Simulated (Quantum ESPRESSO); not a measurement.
# Quantum ESPRESSO run on Ir3Os (Pm-3m, 4 atoms in the cell): self-consistent single point

Method: PBEsol, SSSP 1.1.2 efficiency (PBE) pseudopotentials (plane waves; Quantum ESPRESSO).

Input:

```fortran
&control
    calculation = 'scf',
    prefix = 'pwscf',
    outdir = './out',
    pseudo_dir = './',
    tprnfor = .true.,
    tstress = .true.,
/
&system
    ibrav = 0,
    nat = 4,
    ntyp = 2,
    ecutwfc = 40,
    ecutrho = 320,
    occupations = 'smearing',
    smearing = 'fermi-dirac',
    degauss = 0.0073499,
    input_dft = 'pbesol',
/
&electrons
    conv_thr = 1.0e-11,
/
ATOMIC_SPECIES
Os   190.2300  Os_pbe_v1.2.uspp.F.UPF
Ir   192.2170  Ir_pbe_v1.2.uspp.F.UPF
CELL_PARAMETERS angstrom
   3.8480700000     0.0000000000     0.0000000000
   0.0000000000     3.8480700000     0.0000000000
   0.0000000000     0.0000000000     3.8480700000
ATOMIC_POSITIONS crystal
Os    0.0000000000    0.0000000000    0.0000000000
Ir    0.0000000000    0.5000000000    0.5000000000
Ir    0.5000000000    0.0000000000    0.5000000000
Ir    0.5000000000    0.5000000000    0.0000000000
K_POINTS automatic
11 11 11  0 0 0
```

Output, abridged:

```
     Message from routine setup:
     using ibrav=0 with symmetry is DISCOURAGED, use correct ibrav instead
     G-vector sticks info
     --------------------
     sticks:   dense  smooth     PW     G-vecs:    dense   smooth      PW
     Sum        1353     673    213                37193    13205    2205

     bravais-lattice index     =            0
     lattice parameter (alat)  =       7.2718  a.u.
     unit-cell volume          =     384.5258 (a.u.)^3
     number of atoms/cell      =            4
     number of atomic types    =            2
     number of electrons       =        61.00
     number of Kohn-Sham states=           37
     kinetic-energy cutoff     =      40.0000  Ry
     charge density cutoff     =     320.0000  Ry
     scf convergence threshold =      1.0E-11
     mixing beta               =       0.7000
     number of iterations used =            8  plain     mixing
     Exchange-correlation= PBESOL
                           (   1   4  10   8   0   0   0)

     crystal axes: (cart. coord. in units of alat)
               a(1) = (   1.000000   0.000000   0.000000 )
               a(2) = (   0.000000   1.000000   0.000000 )
               a(3) = (   0.000000   0.000000   1.000000 )

     reciprocal axes: (cart. coord. in units 2 pi/alat)
               b(1) = (  1.000000  0.000000  0.000000 )
               b(2) = (  0.000000  1.000000  0.000000 )
               b(3) = (  0.000000  0.000000  1.000000 )

     ./Os_pbe_v1.2.uspp.F.UPF
     Pseudo is Ultrasoft + core correction, Zval = 16.0
     Using radial grid of  983 points,  8 beta functions with:
     Q(r) pseudized with  8 coefficients,  rinner =    1.150   1.150   1.150
                                                       1.150   1.150   1.150
                                                       1.150

     ./Ir_pbe_v1.2.uspp.F.UPF
     Pseudo is Ultrasoft + core correction, Zval = 15.0
     Using radial grid of  983 points,  7 beta functions with:
     Q(r) pseudized with  8 coefficients,  rinner =    1.400   1.400   1.400
                                                       1.400   1.400

     atomic species   valence    mass     pseudopotential
     Os               16.00   190.23000     Os( 1.00)
     Ir               15.00   192.21700     Ir( 1.00)

     48 Sym. Ops., with inversion, found

   Cartesian axes

     site n.     atom                  positions (alat units)
         1        Os     tau(   1) = (   0.0000000   0.0000000   0.0000000  )
         2        Ir     tau(   2) = (   0.0000000   0.5000000   0.5000000  )
         3        Ir     tau(   3) = (   0.5000000   0.0000000   0.5000000  )
         4        Ir     tau(   4) = (   0.5000000   0.5000000   0.0000000  )

     number of k points=    56  Fermi-Dirac smearing, width (Ry)=  0.0073
                       cart. coord. in units 2pi/alat
        k(    1) = (   0.0000000   0.0000000   0.0000000), wk =   0.0015026
        k(    2) = (   0.0000000   0.0000000   0.0909091), wk =   0.0090158
        k(    3) = (   0.0000000   0.0000000   0.1818182), wk =   0.0090158
   [... 53 lines left out ...]

     Dense  grid:    37193 G-vectors     FFT dimensions: (  45,  45,  45)

     Smooth grid:    13205 G-vectors     FFT dimensions: (  30,  30,  30)

     Initial potential from superposition of free atoms

     starting charge      58.9999, renormalised to      61.0000

     negative rho (up, down):  1.253E+00 0.000E+00

     Self-consistent Calculation

     iteration #  1     ecut=    40.00 Ry     beta= 0.70
     Davidson diagonalization with overlap
     ethr =  1.00E-02,  avg # of iterations =  2.0

     negative rho (up, down):  9.964E-01 0.000E+00

     total energy              =    -740.28755080 Ry
     estimated scf accuracy    <       4.62949296 Ry

     iteration #  2     ecut=    40.00 Ry     beta= 0.70
     Davidson diagonalization with overlap
     ethr =  7.59E-03,  avg # of iterations =  3.1

     negative rho (up, down):  1.082E+00 0.000E+00

     total energy              =    -739.78524814 Ry
     estimated scf accuracy    <      22.39632854 Ry

     iteration #  3     ecut=    40.00 Ry     beta= 0.70
     Davidson diagonalization with overlap
     ethr =  7.59E-03,  avg # of iterations =  3.0

     negative rho (up, down):  1.072E+00 0.000E+00

     total energy              =    -742.51776042 Ry
     estimated scf accuracy    <       0.61783205 Ry

   [... 10 blocks of this kind left out ...]

     iteration # 14     ecut=    40.00 Ry     beta= 0.70
     Davidson diagonalization with overlap
     ethr =  1.03E-13,  avg # of iterations =  2.4

     negative rho (up, down):  1.069E+00 0.000E+00

     total energy              =    -742.62844777 Ry
     estimated scf accuracy    <          2.8E-10 Ry

     iteration # 15     ecut=    40.00 Ry     beta= 0.70
     Davidson diagonalization with overlap
     ethr =  1.03E-13,  avg # of iterations =  2.0

     negative rho (up, down):  1.069E+00 0.000E+00

     End of self-consistent calculation

          k = 0.0000 0.0000 0.0000 (  1647 PWs)   bands (ev):

   -61.5285 -24.9997 -24.9997 -24.9997 -24.6673 -24.6673 -24.6673 -24.4700
   -24.4700 -24.4700 -20.9392 -20.9392 -20.9392  13.8733  17.0246  17.0815
    17.0815  17.6505  17.6505  17.6505  21.1658  21.1658  21.1658  23.8831
    23.8831  25.7025  26.2989  26.2989  26.2989  26.3064  26.3064  26.6726
    26.6726  26.6726  27.1014  27.1014  27.1014

          k = 0.0000 0.0000 0.0909 (  1655 PWs)   bands (ev):

   -61.5285 -24.9932 -24.9932 -24.9892 -24.6691 -24.6691 -24.6680 -24.4807
   -24.4743 -24.4743 -20.9424 -20.9404 -20.9404  13.9980  17.0990  17.1568
    17.1799  17.7043  17.7360  17.7360  21.0678  21.2345  21.2345  23.7683
    23.9173  25.2389  25.2389  25.5637  26.0347  26.2135  26.2499  26.2990
    26.5070  26.5070  27.1008  28.1565  28.1565

   [... 54 blocks of this kind left out ...]

     the Fermi energy is    24.8882 ev

!    total energy              =    -742.62844777 Ry
     estimated scf accuracy    <          2.8E-12 Ry
     smearing contrib. (-TS)   =      -0.00855800 Ry
     internal energy E=F+TS    =    -742.61988976 Ry

     The total energy is F=E-TS. E is the sum of the following terms:
     one-electron contribution =     -43.85081995 Ry
     hartree contribution      =      75.34544076 Ry
     xc contribution           =    -187.36020486 Ry
     ewald contribution        =    -586.75430571 Ry

     convergence has been achieved in  15 iterations

     negative rho (up, down):  1.069E+00 0.000E+00

     Forces acting on atoms (cartesian axes, Ry/au):

     atom    1 type  1   force =     0.00000000    0.00000000    0.00000000
   [... zero for the other atoms too ...]

     Total force =     0.000000     Total SCF correction =     0.000000

     negative rho (up, down):  1.069E+00 0.000E+00
          total   stress  (Ry/bohr**3)                   (kbar)     P=      -66.53
  -0.00045224   0.00000000   0.00000000          -66.53        0.00        0.00
   0.00000000  -0.00045224   0.00000000            0.00      -66.53        0.00
   0.00000000   0.00000000  -0.00045224            0.00        0.00      -66.53

   JOB DONE.
```

The run converged in 15 iterations.

The starting cell comes from a database of computed structures (which also holds hypothetical and non-ambient phases and stackings), without a prior relaxation at this level. Spin polarisation is off. With a pressure of about -7 GPa the cell is away from its equilibrium volume at this level.

Cost on one core of a shared machine: roughly 70 s.
